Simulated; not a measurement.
Checking a run of the unnamed code on Ce2Y2O7 (P-4m2, 11 atoms in the cell). The aim is a self-consistent single point with DFT, LDA (PW92), plane waves, default PAW files made with PBE.

Cell that was meant: a = 3.8504 Å, b = 3.8504 Å, c = 10.9000 Å, α = 90.00°, β = 90.00°, γ = 90.00°.

Part of the input:

Unnamed-code input:
```yaml
    - { symbol: O, position: [0.500000, 0.500000, 0.740070] }
    - { symbol: O, position: [0.500000, 0.500000, 0.500000] }
    - { symbol: O, position: [0.000000, 0.000000, 0.500000] }
basis:
  ecutwfc: 105.0
kpoints:
  mp_grid:
    grid: [5, 5, 2]
```

Output, abridged:

```
   [... lines left out ...]
PAW frozen core: O, regenerated for the run's functional, and the local potential with it
Initial density: superposition of atomic densities (neutral atoms: chi_scale 0, normalization atom), corrected by the library's trained network
Initial wavefunctions: pseudopotential atomic-orbital guess
Eigensolver: davidson
Functional: x = slater, c = lda
SCF iter   1: F=—  HF=-23888.699158 eV  |F-HF|=—  |Δ(HF+E_count)|=         —  Δρ=5.11e-1  dr2=3.32e2  ethr=1.77e-3  ⟨swp⟩=6.8  Hψ=3350  notcnv=0  defer=40
all-band conjugate gradients solve this SCF's bands
preconditioner: auto → LDOS
SCF iter   2: F=—  HF=-23749.155805 eV  |F-HF|=—  |Δ(HF+E_count)|=    1.40e2  Δρ=8.54e-2  dr2=9.32e0  ethr=1.77e-3  ⟨swp⟩=7.5  Hψ=2717  notcnv=0  defer=111
   [... lines left out ...]
SCF iter   8: F=—  HF=-23746.125754 eV  |F-HF|=—  |Δ(HF+E_count)|=   3.00e-6  Δρ=3.72e-5  dr2=5.68e-6  ethr=7.94e-8  ⟨swp⟩=2.0  Hψ=982  notcnv=0  defer=145
SCF iter   9: F=—  HF=-23746.125753 eV  |F-HF|=—  |Δ(HF+E_count)|=   8.61e-7  Δρ=8.99e-6  dr2=1.45e-7  ethr=6.45e-9  ⟨swp⟩=2.0  Hψ=864  notcnv=0  defer=145
SCF iter  10: F=-23746.125753 eV  HF=-23746.125753 eV  |F-HF|=4.09e-9  |Δ(HF+E_count)|=   6.84e-9  Δρ=1.93e-6  dr2=1.07e-8  ethr=1.14e-10  ⟨swp⟩=13.2  Hψ=3977  notcnv=0
SCF 1 converged in 10 iterations: F = -23746.125753 eV  dr2 = 1.07e-8
Free energy (F): -23746.125753 eV
Internal energy: -23746.122485 eV  (E = F + TS)
E sigma→0 (E₀):  -23746.124119 eV
Entropy (-TS):   -0.003268 eV (-0.297 meV/atom)
Fermi energy:    12.685761 eV
--- Forces (eV/Å), atoms counted from 1 ---
  atom   1  Ce    -0.00000000     0.00000000     0.56475945
  atom   2  Ce     0.00000000     0.00000000    -0.56475945
  atom   3  Y      0.00000000     0.00000000     0.41034049
  atom   4  Y     -0.00000000     0.00000000    -0.41034049
  atom   5  O     -0.00000000     0.00000000     0.00000000
  atom   6  O     -0.00000000     0.00000000    -1.96844840
  atom   7  O     -0.00000000     0.00000000     1.96844840
   [... lines left out ...]
  atom  11  O     -0.00000000     0.00000000     0.00000000
--- Stress (GPa, compression-positive) ---
       57.954809       0.000000       0.000000
        0.000000      57.954809       0.000000
        0.000000       0.000000      55.666048
  P = ⅓ Tr σ = 57.1919 GPa (571.919 kbar)
  The stress holds the Pulay correction. Without it, at fixed plane waves, as pw.x and ABINIT print it: P = -597.4375 GPa
```

Task: Can these results be used? Check the input.

Result: The run is not sound. The fault is a basis or grid far too coarse for these potentials. The error of an incomplete plane-wave basis or grid does not cancel at such settings. To fix it, restore the cutoff that the potentials need and check convergence. The run converged in 10 iterations without an error; against the sound input the free energy goes up by 40.7 eV/atom, the pressure goes from -10.03 to 57.19 GPa, the largest force goes from 0.611 to 3.496 eV/Å and the gap on the mesh goes from 1.879 to 0.215 eV. At a fixed set of plane waves, without the program's Pulay estimate, the pressure is -597.44 GPa against -10.74 GPa.

The sound input it was made from differs as follows (other fixes are possible):
```diff
-basis:
-  ecutwfc: 105.0
```

With that input, the run converged in 11 iterations: free energy E − TS (on the zero of these files) -24193.7595 eV; top of the valence band (on the code's own zero) 8.87 eV; gap on the k-point mesh 1.88 eV; pressure -10.03 GPa; largest force (vector length) 0.611 eV/Å (DFT, LDA (PW92), plane waves, default PAW files made with PBE).

On the sound input: the starting cell comes from a database of computed structures (which also holds hypothetical and non-ambient phases and stackings), without a prior relaxation at this level. Spin-orbit coupling is off. Cerium is Ce⁴⁺ here, so its 4f states are empty and lie above the gap. They are treated without U or exact exchange, which can misplace them and with them the gap. Spin-orbit terms, which matter for f shells, are left out. With a pressure of about -10 GPa the cell is away from its equilibrium volume at this level. The unnamed code's pressure includes its estimate of the finite-basis (Pulay) stress. Without the estimate this run gives -10.74 GPa.

These are the values that this program gave, and no reference.
